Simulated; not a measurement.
## Element substitutions in TiSi2

Base system: TiSi2 (space group Fddd, No. 70; a = 4.7601 Å, b = 8.1802 Å, c = 8.4994 Å).

Each row replaces one element on all its sites; cell and atoms are relaxed.

Method: PBEsol, no SOC, earlier PAW set.

```csv
case,density,shortest interatomic distance
base,4.18 g/cm³,2.516 Å
Si → C,___,___
Si → Ru,9.79 g/cm³,___
Ti → Ca,___,2.322 Å
```

Task: Complete the table.

Result: 
- Si → C, density: 4.71 g/cm³
- Si → C, shortest interatomic distance: 1.510 Å
- Si → Ru, shortest interatomic distance: 2.539 Å
- Ti → Ca, density: 2.66 g/cm³

Stability against distortions was not tested. As relaxed here, TiC2, TiRu2 and CaSi2 are hypothetical phases, not in the database extracts checked. The final runs are not spin-polarised. TiC2 changed shape or symmetry markedly on relaxing and may have left the parent's structure type.
